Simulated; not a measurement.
## Ga(P,As): Ga8As3P5

A 32-atom cell of Ga(P,As) started in the zinc blende structure, site fractions P 0.625, As 0.375, short-range order -0.24 in the first shell of the mixed sites (0 is random, a negative value favours unlike neighbours), space group C222 at the end, an ordered arrangement that its symmetry holds.

The mixing enthalpy is taken against the end members in the zinc blende type, relaxed in the same cell and mesh.

All values below come from PBE (plane waves to 420 eV, PAW). No spin–orbit coupling; PBE gaps are too small against experiment. Its k-point mesh 3×3×3, Fermi–Dirac width 0.01 eV.

```
Quantity                                                                                               Result
----------------------------------------------------------  -------------------------------------------------
volume per atom                                                                                      21.86 Å³
Ga–P bonds                                                       2.399 Å on average, from 2.390 to 2.411 (40)
As–Ga bonds                                                      2.461 Å on average, from 2.457 to 2.467 (24)
mixing enthalpy per site of the mixed sublattice                                                       16 meV
departure of the mean lattice parameter from Vegard's line  under 0.15 %, inside the noise of the relaxations
PBE gap over the mesh and listed points off it                                                        0.99 eV
```

```yaml
crystal:
  lattice:
    - [-5.59342, 5.59132, 5.59220]
    - [5.59342, -5.59132, 5.59220]
    - [5.59342, 5.59132, -5.59220]
  atoms:
    - { symbol: Ga, position: [0.00155, 0.24507, 0.74564] }
    - { symbol: Ga, position: [0.00598, 0.50143, 0.50195] }
    - { symbol: Ga, position: [0.99402, 0.74597, 0.24545] }
    - { symbol: Ga, position: [0.25052, 0.99857, 0.75455] }
    - { symbol: Ga, position: [0.99845, 0.99409, 0.99351] }
    - { symbol: Ga, position: [0.25058, 0.25493, 0.50649] }
    - { symbol: Ga, position: [0.24942, 0.50591, 0.25436] }
    - { symbol: Ga, position: [0.49402, 0.74597, 0.74545] }
    - { symbol: Ga, position: [0.24948, 0.75403, 0.99805] }
    - { symbol: Ga, position: [0.49845, 0.99409, 0.49351] }
    - { symbol: Ga, position: [0.50155, 0.24507, 0.24564] }
    - { symbol: Ga, position: [0.74942, 0.50591, 0.75436] }
    - { symbol: Ga, position: [0.50598, 0.50143, 0.00195] }
    - { symbol: Ga, position: [0.74948, 0.75403, 0.49805] }
    - { symbol: Ga, position: [0.75052, 0.99857, 0.25455] }
    - { symbol: Ga, position: [0.75058, 0.25493, 0.00649] }
    - { symbol: As, position: [0.25155, 0.50155, 0.00000] }
    - { symbol: P, position: [0.25000, 0.75000, 0.75000] }
    - { symbol: As, position: [0.24845, 0.99845, 0.50000] }
    - { symbol: P, position: [0.50007, 0.25000, 0.00007] }
    - { symbol: As, position: [0.25000, 0.25000, 0.25000] }
    - { symbol: P, position: [0.50000, 0.50223, 0.75223] }
    - { symbol: P, position: [0.49993, 0.75000, 0.49993] }
    - { symbol: As, position: [0.74845, 0.99845, 0.00000] }
    - { symbol: P, position: [0.50000, 0.99777, 0.24777] }
    - { symbol: As, position: [0.75000, 0.25000, 0.75000] }
    - { symbol: As, position: [0.75155, 0.50155, 0.50000] }
    - { symbol: P, position: [0.99993, 0.75000, 0.99993] }
    - { symbol: P, position: [0.75000, 0.75000, 0.25000] }
    - { symbol: P, position: [0.00000, 0.99777, 0.74777] }
    - { symbol: P, position: [0.00007, 0.25000, 0.50007] }
    - { symbol: P, position: [0.00000, 0.50223, 0.25223] }
```
